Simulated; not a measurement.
**A computed series for LaSi2: response to strain**

Base system: LaSi2 (space group I4_1/amd, No. 141).

```xyz
6
Lattice="-2.1285 2.1285 6.9482 2.1285 -2.1285 6.9482 2.1285 2.1285 -6.9482" Properties=species:S:1:pos:R:3 pbc="T T T"
La     0.0000     0.0000     6.9482
La     2.1285     0.0000     3.4741
Si     0.0000     2.1285     4.6494
Si     0.0000     0.0000     1.1753
Si     0.0000     0.0000    12.7211
Si     0.0000     2.1285     2.2988
```

Cartesian axes are those of the cell as printed.

Strains are applied to the cell and any free atomic positions relax; under biaxial strain the out-of-plane vector relaxes too.

Calculations: unnamed code, PBEsol, PAW, cutoff 420 eV, scalar-relativistic without spin-orbit coupling.

Notes on the quantities. pressure: mean of the normal stresses, compression positive; energy relative to the base: free energy F.

```csv
variant,pressure,volume per atom,energy relative to the base
base,0.0 GPa,20.99 Å³,0 meV/atom
"biaxial strain −0.37 %, plane normal [001], relaxed out of plane",(withheld),(withheld),+0.1 meV/atom
"biaxial strain +1.25 %, plane normal [001], relaxed out of plane",-0.7 GPa,21.22 Å³,+1.7 meV/atom
isotropic strain −5.10 %,19.4 GPa,17.94 Å³,+160 meV/atom
```

Q: What belongs in the blanks?

A: 
- biaxial strain −0.37 %, plane normal [001], relaxed out of plane, pressure: 0.2 GPa
- biaxial strain −0.37 %, plane normal [001], relaxed out of plane, volume per atom: 20.92 Å³

Without a gap, meshes like the base's 15×15×15 leave anisotropic stresses uncertain by several tenths of a GPa, and small strain energies with them. Stability against distortions was not tested. All final runs are without spin polarisation.
